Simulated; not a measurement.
Here is the system:

End structure of the (11-21) surface of wurtzite GaN in its 1x1 cell (cut with top plane Ga + N, bottom plane Ga + N), relaxed from an ideal cut (the real face may reconstruct), with unlike faces, outermost plane spacing 0.19 Å in the ideal cut, from a spin-polarised start:

```xyz
32
Lattice="5.5746 0.0000 0.0000 2.7873 5.4845 0.0000 0.0000 0.0000 28.0000" Properties=species:S:1:pos:R:3 pbc="T T T"
N      4.5865     3.3925     8.0467
Ga     6.3096     2.9543     8.5545
N      0.9618     1.1207     8.9068
Ga     4.8264     0.4918     9.3045
N      7.4414     4.0950     9.6391
Ga     3.7430     3.4498     9.7631
N      3.7032     1.5663    10.4420
Ga     1.8712     0.9267    10.6080
N      4.6321     4.5303    11.1943
Ga     6.4889     3.9257    11.4232
N      6.5144     2.0409    11.9832
Ga     4.6505     1.4416    12.1972
N      7.4312     5.0258    12.7367
Ga     3.7149     4.4020    12.9309
N      3.7164     2.5214    13.5248
Ga     1.8599     1.8999    13.7172
N      1.8583     0.0106    14.2764
Ga     6.5023     4.8786    14.4837
N      6.5025     2.9924    15.0570
Ga     4.6450     2.3709    15.2727
N      4.6423     0.4759    15.8168
Ga     3.7149     5.3380    16.0055
N      3.7254     3.4693    16.6017
Ga     1.8698     2.8622    16.7808
N      1.8707     0.9771    17.3557
Ga     3.7181     0.3793    17.5967
N      6.4948     3.9475    18.1353
Ga     4.6548     3.2854    18.4078
N      4.6360     1.4481    18.8895
Ga     0.7504     0.6733    18.9257
N      3.7494     4.4533    19.6624
Ga     7.5780     3.7831    19.7601
```

Set-up: 32 atoms, Ga16N16, 11.7 Å thick at the start; mesh 5x5x1; 0.025 eV smearing; dipole correction on; all atoms relaxed; no symmetry held; spin-polarised from one start with parallel moments (other orders not tried), ending with about 1.7 μB a cell, a value that depends on the mesh; orders that need a larger cell were not tried, no spin-orbit, no U. The slab shows no gap over 0.04 eV on its mesh.

Task: Give the surface energy (mean of two unlike faces) at the level PBE.

Result: 2.47 J/m²

Task: Give the ionisation potential (bulk valence edge below the top vacuum level) at the level PBE.

Result: 6.09 eV

Task: Predict the work function of the top face from PBE.

Result: 5.09 eV
